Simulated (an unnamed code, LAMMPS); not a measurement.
**Crystalline C (diamond), 1000 atoms, one frame of classical dynamics at 300 K, cell scaled from the potential's lattice parameter to the PBE one and held**

Cell 17.86 × 17.86 × 17.86 Å, C1000, 1000 atoms. Prepared with Erhart-Albe potential (SiC_Erhart-Albe.tersoff) (LAMMPS): 30 ps at 300 K at fixed volume, last frame. 

Reference forces: PBE, support functions at accuracy medium on the grid of 420 eV (unnamed code), root mean square 0.896 eV/Å, about 3 core-hours (a rough figure). Code of the cheap level: LAMMPS.

| level | force error, rms (eV/Å) | slope of its forces against PBE's |
|---|---|---|
| classical potential, Erhart-Albe potential (SiC_Erhart-Albe.tersoff) | ? | 1.48 |

### Question
Some entries are withheld; supply them.

### Answer

- classical potential, Erhart-Albe potential (SiC_Erhart-Albe.tersoff), force error, rms (eV/Å): 0.459
